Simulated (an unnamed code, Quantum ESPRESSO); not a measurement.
An unnamed-code input for a self-consistent single point of GaNi3 (Pm-3m, 4 atoms in the cell) (DFT, LDA (PW92), plane waves, PAW files made with PBE):

Unnamed-code input:
```yaml
# GaNi3
crystal:
  lattice:
    - [3.483846, 0.000000, 0.000000]
    - [0.000000, 3.483846, 0.000000]
    - [0.000000, 0.000000, 3.483846]
  atoms:
    - { symbol: Ga, position: [0.000000, 0.000000, 0.000000] }
    - { symbol: Ni, position: [0.500000, 0.000000, 0.500000], spin: 2.0 }
    - { symbol: Ni, position: [0.000000, 0.500000, 0.500000], spin: 2.0 }
    - { symbol: Ni, position: [0.500000, 0.500000, 0.000000], spin: 2.0 }
kpoints:
  mp_grid: { grid: [8, 8, 8] }
hamiltonian:
  xc: lda
  pseudopotentials: { paw: { folder: ./paw }, kind: paw }
magnetization:
  spin_polarized: true
scf:
  occupations: { method: fermi_dirac, width: 0.1 eV }
output:
  forces: true
  eigenvalues: true
  stress: true
```

Problem. Translate this input to Quantum ESPRESSO.

Solution. One input that does it (others would too):

```fortran
&CONTROL
   calculation = 'scf',
   prefix = 'pwscf',
   outdir = './out',
   pseudo_dir = './',
   tprnfor = .true.,
   tstress = .true.,
/
&SYSTEM
   ibrav = 0,
   nat = 4,
   ntyp = 2,
   ecutwfc = 50,
   ecutrho = 400,
   occupations = 'smearing',
   smearing = 'fermi-dirac',
   degauss = 0.0073499,
   nspin = 2,
   starting_magnetization(2) = 0.111,
/
&ELECTRONS
   conv_thr = 1.0d-9,
   mixing_beta = 0.3,
/
ATOMIC_SPECIES
Ga    69.7230  ga_lda_v1.4.uspp.F.UPF
Ni    58.6934  ni_lda_v1.4.uspp.F.UPF
ATOMIC_POSITIONS {angstrom}
Ga    0.00000000    0.00000000    0.00000000
Ni    1.74192300    0.00000000    1.74192300
Ni    0.00000000    1.74192300    1.74192300
Ni    1.74192300    1.74192300    0.00000000
K_POINTS {automatic}
8 8 8  0 0 0
CELL_PARAMETERS {bohr}
   6.58351480     0.00000000     0.00000000
   0.00000000     6.58351480     0.00000000
   0.00000000     0.00000000     6.58351480
```

Basis, cutoffs, solver keys and any potentials are the target program's own. This input uses DFT, LDA (PZ), plane waves, GBRV 1.5 ultrasoft (LDA) pseudopotentials. LDA parametrisations can differ slightly between programs. Both were run: pressure 1.23 GPa in the unnamed code and 1.27 in Quantum ESPRESSO; size of the net moment 0.00 μB/atom in the unnamed code and 0.00 in Quantum ESPRESSO. The unnamed code's pressure is the one without its finite-basis correction.

On the unnamed code: the starting cell comes from a database of computed structures (which also holds hypothetical and non-ambient phases and stackings), without a prior relaxation at this level. Its lattice was rescaled by a random factor within 2.5 % of one. The starting moments vanished: the run ended non-magnetic, which need not be the lowest state. The program warned that a starting moment was not kept.

On Quantum ESPRESSO: the starting cell comes from a database of computed structures (which also holds hypothetical and non-ambient phases and stackings), without a prior relaxation at this level. Its lattice was rescaled by a random factor within 2.5 % of one. The starting moments vanished: the run ended non-magnetic, which need not be the lowest state.
